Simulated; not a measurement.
A calculation on chalcopyrite LiInTe₂ returned lattice constant a 6.528 Å, lattice parameter c 12.793 Å, equilibrium volume per atom 34.08 Å³/atom, bulk modulus 23.4 GPa.

For reference: equilibrium volume per atom 31.88 Å³/atom (measured, temperature not stated, not corrected to a static lattice, from a published cell, temperature and pressure not stated; as tabulated in Ma and Brik (2014), arXiv:1410.7489).

Problem. Which level of theory produced these numbers?
A. r²SCAN
B. PBE
C. r²SCAN+rVV10
D. LDA

Solution. B, PBE

The others give: r²SCAN+rVV10 6.439 Å, 12.602 Å, 32.66 Å³/atom, 27.7 GPa; r²SCAN 6.493 Å, 12.668 Å, 33.38 Å³/atom, 25.9 GPa; LDA 6.313 Å, 12.470 Å, 31.06 Å³/atom, 28.6 GPa.

Unless a cell is named, each level is at its own relaxed cell (LDA 31.06, PBE 34.08, r²SCAN 33.38, r²SCAN+rVV10 32.66 Å³/atom).

The program's density-functional and Hartree–Fock values are scalar-relativistic unless marked +SOC, with PAW data made under PBE.
